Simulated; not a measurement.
Ru, element substitutions

Start from Ru in the hcp (Mg type) structure (space group P6_3/mmc, No. 194; a = 2.7046 Å, c = 4.2601 Å).

Each row replaces one element on all its sites; cell and atoms are relaxed.

All numbers come from r2SCAN, PAW, 500 eV (without spin-orbit coupling).

Candidates:
(a) Ru → Pd
(b) Ru → Te
(c) Ru → Ir
(d) Ru → P

For the base:

The C/a ratio comes out as 1.575.

**Question.** Order them by c/a ratio, lowest first.

**Answer.** (d) Ru → P (0.970), (b) Ru → Te (1.059), (c) Ru → Ir (1.624), (a) Ru → Pd (1.685)

A substituted structure can be a hypothetical phase: it was relaxed in the symmetry of its start and not tested for stability.
